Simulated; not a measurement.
## CrF6 under a change: Cr → W

Base system: CrF6 (space group R-3, No. 148; a = 4.879 Å, c = 13.374 Å (hexagonal axes); non-magnetic; a cell from a computed database, its experimental status unchecked).

Perturbation: every Cr is replaced by W; the structure is relaxed again.

Calculations: r2SCAN (PAW, spin-orbit coupling left out). Settings: 8×8×8 k-points, 0.05 eV Fermi–Dirac smearing.

```tsv
quantity	base	changed	shift
volume per atom	13.13 Å³	14.79 Å³	+1.66 Å³
density	3.00 g/cm³	4.78 g/cm³	+1.78 g/cm³
lattice parameter a	4.879 Å	5.064 Å	+0.185 Å
c/a ratio	2.741	2.762	+0.021
shortest interatomic distance	1.727 Å	1.839 Å	+0.1125 Å
band gap	2.15 eV	5.68 eV	+3.53 eV
gap character	indirect, F → Γ	indirect, F → L	–
smallest direct gap	2.21 eV	5.72 eV	+3.518 eV
width of the top valence band	0.18 eV	0.15 eV	-0.023 eV
```

Spin-orbit coupling, missing from the scalar runs, can matter with W. Whether these cells are dynamically stable was not tested. As relaxed here, WF6 is a hypothetical phase, not in the database extracts checked. Seeded moments were not kept for the base. No Hubbard U is applied. All final runs are without spin polarisation.
